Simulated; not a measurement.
# As on the Se site (broken-bond start) in zinc-blende ZnSe

These are PBE, PAW (plane waves to 420 eV) values and carry that method's errors. Cell: 64 sites, 2×2×2 repeats of a cell of 8 atoms; final energies on a 2×2×2 shifted mesh. Sites at the start: the Se site; started 0.95 Å off site, one bond broken. Finite-size correction: monopole term and site-potential alignment. Dielectric constants: PBE linear response of the host. Host gap at this level: 1.15 eV. A cell of this size leaves errors of a few tenths of an eV. Levels are measured in PBE's own, too narrow, gap. Spin–orbit coupling is left out. Each state is the lowest found from its start.

Formation energies E_f are given with the Fermi level at the valence-band maximum. Chemical conditions: Se-rich (Δμ(Se) = 0.00 eV, Δμ(As) = -0.30 eV, bounded by As2Se3 (P2_1/c); only phases computed here count, gases as isolated molecules at 0 K). Reference phases: As: rhombohedral As, Se: trigonal Se.

Charges with a result: +1, 0, −1. Others weren't obtained, and one of them could lie lower, also by skipping a charge.

```tsv
charge	moment (μB)	largest move off a lattice site (Å)	image correction with alignment (eV)	E_f, Se-rich (eV)	above the lowest spin state (eV)
+1*	2.0	0.03	–	–	0.00
+1*	not spin-polarised	0.04	–	–	0.02
0†	1.0	0.07	0.00	2.40	0.00
−1	not spin-polarised	0.10	0.16	2.65	0.00
```

* At this level the carrier isn't localised at the defect: at charge +1 holes occupy the valence band. Such a state is shallow or no state of the defect, and this cell gives it no level.

† Not settled in this cell, so no level is given: charge 0: a level filled in part, carriers not clearly localised.
